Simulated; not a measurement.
## Computed paths: O vacancy in anatase TiO2 with all lengths changed by +1 %, charge state +2

System: O vacancy in anatase TiO2 with all lengths changed by +1 % (charge state +2). These are PBE, PAW (plane waves to 420 eV) values and carry that method's errors.

Cell of 108 host sites held at the strained lattice (strain from the relaxed PBE one, atoms relaxed); the Γ point alone; Fermi-Dirac width 0.01 eV, spin-restricted; finite-size errors left in. Energies are static. The charge state is imposed; whether it is stable for some Fermi level was not computed. Forms of the defect that were not tried may lie lower.

Barriers: single points on a 2×2×2 k-point mesh shifted by half a step at the bands' geometries.

```
Route                                                                                 Start site over the lowest site run (eV)  Hop (Å)  Forward barrier (eV)  Backward barrier (eV)                                     Neighbours at the start  Neighbours at the saddle                        Saddle order  Forward, on the band's own sampling (eV)
------------------------------------------------------------------------------------  ----------------------------------------  -------  --------------------  ---------------------  ----------------------------------------------------------  ------------------------  ----------------------------------  ----------------------------------------
one O atom jumps into the vacancy from a nearby O site (strongly reconstructed ends)                                      0.00     1.15                  0.16                   0.16                        Ti at 1.86, Ti at 2.00, Ti at 2.02 Å  Ti at 1.86, Ti at 1.88 Å  not checked, on a symmetry element                                      0.16
one O atom jumps into the vacancy from a nearby O site (strongly reconstructed ends)                                      0.00     2.83                  1.16                   1.16  O at 2.50, O at 2.51; Ti at 1.94, Ti at 2.00, Ti at 2.04 Å              Ti at 1.69 Å  not checked, on a symmetry element                                      1.18
```

Paths come from CI-NEB runs. Of the routes that converged and passed our checks, the lowest saddle point lies 0.16 eV above the lowest of the sites run (one O atom jumps into the vacancy from a nearby O site (strongly reconstructed ends)); other sites, such as split forms, and other routes may lie lower. A band can be held on a symmetry element, so unchecked saddle points there may be too high. A further band (one O atom jumps into the vacancy from a nearby O site, 3.26 Å) gave 2.09 eV forward on its own sampling, 2.09 eV above the lowest site run, but a shoulder points to a second hump between its images, so it is not taken as a result.
